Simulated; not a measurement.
Worked example: self-consistent single point of TiHg (P4mm, 2 atoms in the cell) in the unnamed code.

Method of the run: PBEsol, default PAW files made with PBE (plane waves; the unnamed code).

```
TiHg
1.0
    3.02460     0.00000     0.00000
    0.00000     3.02460     0.00000
    0.00000     0.00000     4.11345
Ti Hg
1 1
Direct
  0.50000   0.50000   0.51216
  0.00000   0.00000   0.00000
```
Moments meant for the start (each program seeds them in its own way; μB, in the order of the atoms Ti Hg): 1.0 0.0.

Reference input (self-consistent single point, DFT, PBEsol, plane waves, default PAW files made with PBE): basis.ecutwfc = 420 eV; kpoints.mp_grid.grid = 11 11 8; hamiltonian.xc = pbesol; hamiltonian.pseudopotentials = {kind: paw} (the program's default PAW files); magnetization.spin_polarized = true; scf.occupations.method = fermi_dirac; scf.occupations.width = 0.1 eV. This run's input differs from it in these lines:

Unnamed-code input:
```diff
@@ -12,3 +12,3 @@
   mp_grid:
-    grid: [11, 11, 8]
+    grid: [18, 18, 13]
 hamiltonian:
@@ -21,4 +21,4 @@
   occupations:
-    method: fermi_dirac
-    width: 0.1
+    method: gaussian
+    width: 0.3
 output:
```

Output, abridged:

```
SCF iter   1: F=—  HF=-16142.949476 eV  |F-HF|=—  |Δ(HF+E_count)|=         —  Δρ=4.71e-2 (↑4.71e-2 ↓4.09e-2)  dr2=2.70e0  dr2_m=2.68e-1  M=0.295 μB ∫|m|=0.306 μB  β_m=0.30  ethr=3.10e-3  ⟨swp⟩=4.3  Hψ=57224  notcnv=0
Mixer restart at iter 1: flushing history
all-band conjugate gradients solve this SCF's bands
preconditioner: auto → Kerker (q_TF=auto, 2.656 Å⁻¹)
spin=Collinear: Kerker preconditioning applied to the charge; magnetization (m = ρ↑ − ρ↓) channel mixes plain (no charge-response kernel on spin).
   [... lines left out ...]
SCF iter  15: F=—  HF=-16142.205673 eV  |F-HF|=—  |Δ(HF+E_count)|=   1.37e-8  Δρ=8.67e-7 (↑8.67e-7 ↓3.90e-7)  dr2=5.86e-10  dr2_m=6.03e-11  M=0.352 μB ∫|m|=0.355 μB  β_m=0.99  ethr=2.73e-11  ⟨swp⟩=2.6  Hψ=26774  notcnv=0  defer=30
SCF iter  16: F=-16142.205673 eV  HF=-16142.205673 eV  |F-HF|=2.73e-11  |Δ(HF+E_count)|=  1.46e-11  Δρ=2.20e-7 (↑2.20e-7 ↓1.04e-7)  dr2=3.92e-11  dr2_m=4.29e-12  M=0.352 μB ∫|m|=0.355 μB  ethr=1.83e-12  ⟨swp⟩=1.2  Hψ=41610  notcnv=0
SCF 1 converged in 16 iterations: F = -16142.205673 eV  dr2 = 3.92e-11
Magnetization: 0.3521 μB (16.1761 up, 15.8239 down)
Absolute magnetization: 0.3552 μB (∫|ρ↑−ρ↓|, with the PAW one-centre terms)
Spin contamination: 0.0078 ħ² per cell (⟨S²⟩ above its minimum at these occupations)
Per-site moments (μB) at R_I (Å): [(0.27907622158702067, 1.2097612117727616), (0.0064679758001103, 1.2097612117727616)]
Free energy (F): -16142.205673 eV
Internal energy: -16142.094172 eV  (E = F + TS)
E sigma→0 (E₀):  -16142.149922 eV
Entropy (-TS):   -0.111501 eV (-55.750 meV/atom)
Fermi energy:    15.910391 eV
--- Forces (eV/Å), atoms counted from 1 ---
  atom   1  Ti    -0.00000000     0.00000000    -0.22648288
  atom   2  Hg     0.00000000     0.00000000     0.22648295
--- Stress (GPa, compression-positive) ---
       -5.214176       0.000000      -0.000000
        0.000000      -5.214176       0.000000
       -0.000000       0.000000      -5.638501
  P = ⅓ Tr σ = -5.3556 GPa (-53.556 kbar)
  The stress holds the Pulay correction. Without it, at fixed plane waves, as pw.x and ABINIT print it: P = -5.3864 GPa
```

The run converged in 16 iterations. Against the reference run the free energy goes down by 6.5 meV/atom, the pressure moves little (-5.38 to -5.36 GPa), the largest force stays at 0.226 eV/Å and the size of the net moment goes from 0.22 to 0.18 μB/atom.

The starting cell comes from a database of computed structures (which also holds hypothetical and non-ambient phases and stackings), without a prior relaxation at this level. Its lattice was rescaled by up to half a per cent. One atom was moved a little off its site on purpose. The magnetic order is the one reached from the typed start; others were not searched systematically. With a pressure of about -5 GPa the cell is away from its equilibrium volume at this level. The unnamed code's pressure includes its estimate of the finite-basis (Pulay) stress.

Cost on one core of a shared machine: roughly 2 min.
